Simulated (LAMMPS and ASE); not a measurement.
Interatomic potentials scored against PBE on 6 thermal frames of a melt or glass made from NiAl (CsCl type), 54 atoms, from CHGNet MD at 2390 K and 0 GPa (started from the melt; by its diffusion the run was liquid).

Reference: DFT, PBE, plane waves, the unnamed code's default PAW set, run with the unnamed code at one k-point, whose own sampling error enters the misses (most for metals); rms force 1.25 eV/Å, static pressure 1.1 GPa, which carries the basis error of a finite cutoff. Potentials ran in LAMMPS and ASE. The frames were drawn by MD with CHGNet 0.3.0, so they lie where that potential goes, which can favour it. The MPtrj networks were trained on PBE and PBE+U, and their training set holds relaxations of crystals, many of these compositions among them. Potentials trained on another functional, or fitted to measurement, also carry the gap between that and the reference.

- EMT: effective-medium theory as shipped with ASE
- SevenNet-0: SevenNet-0, trained on MPtrj
- MEAM MoCoNiVFeAlCr_2nn.meam: classical MD, LAMMPS pair style meam, file MoCoNiVFeAlCr_2nn.meam
- EAM-type NiAlH_jea.eam.alloy: classical MD, LAMMPS pair style eam/alloy, file NiAlH_jea.eam.alloy
- CHGNet r2SCAN: CHGNet transfer-learned on r2SCAN data
- CHGNet 0.3.0: CHGNet 0.3.0, trained on MPtrj (PBE and PBE+U)
- SevenNet-l3i5: SevenNet-l3i5, trained on MPtrj

Task: Which of these can stand in for the reference forces here, and which do worse than predicting no force at all?

Result: Best of all: SevenNet-l3i5, 17 % of the rms force. Best of those that run as cheap classical or fitted potentials: EAM-type NiAlH_jea.eam.alloy, 41 %. Within 20 %: SevenNet-l3i5. Worse than zero force: none. All, as per cent of the rms force: SevenNet-l3i5 17, CHGNet 0.3.0 21, SevenNet-0 22, CHGNet r2SCAN 33, EAM-type NiAlH_jea.eam.alloy 41, EMT 61, MEAM MoCoNiVFeAlCr_2nn.meam 68.
